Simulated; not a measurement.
# Worked sum: energy of configuration A over configuration B

We look at the energy of configuration A over configuration B. The value is E(A) − E(B).

A: a supercell of 64 sites of Ru (hcp, P6₃/mmc) with C off the lattice sites (4 Ru at 1.85–1.88 Å); spin state with PBE: run without spin.

B: a supercell of 64 sites of Ru (hcp, P6₃/mmc) with C off the lattice sites (6 Ru at 2.01 Å); spin state with PBE: run without spin.

Setting: static, neutral cells (PAW) whose structures rest at the PBE level. The program runs with its PAW set soft_1. Other levels take these structures. The lattices are those relaxed with PBE, so at other levels the solids can be strained, which adds to the spread. Larger cells are relaxed from a start prepared with the learned potential CHGNet, on a coarser mesh till forces fall under 0.03 eV/Å, which some starts already meet. A dispersion term (D3(BJ), or D4 for r2SCAN) was computed beside these levels and is taken off wherever the name lacks it. Cell A has symmetry P3m1 within 0.02 Å and got no random move, so less symmetric positions, which may lie lower, weren't tried. Cell B has symmetry P-3m1 within 0.02 Å and got no random move, so less symmetric positions, which may lie lower, weren't tried.

Total energies of the cells in eV, at zero smearing width. They compare only within one column; the weights balance every element.

```
cell       atoms  weight         r2SCAN      r2SCAN+D4
---------  -----  ------  -------------  -------------
A: Ru:C_i     65      +1  -377256.32198  -377267.59566
B: Ru:C_i     65      −1  -377257.37980  -377268.64851
```

r2SCAN: (-377256.32198) − (-377257.37980) = 1.058 eV.

r2SCAN+D4: (-377267.59566) − (-377268.64851) = 1.053 eV.

What follows from the r2SCAN value: With equal degeneracies and no entropy terms, the ratio of A to B in equilibrium is exp(−ΔE/k_BT) with ΔE = 1.058 eV: 1.7×10^-18 at 300 K and 4.7×10^-6 at 1000 K. These ratios are rough: the energies are from a 4×4×4 k-mesh, and with PBE the difference still shifts clearly between 3×3×3 and 4×4×4, enough to change the ratio at 300 K by orders of magnitude. That A lies well above B holds on both meshes.
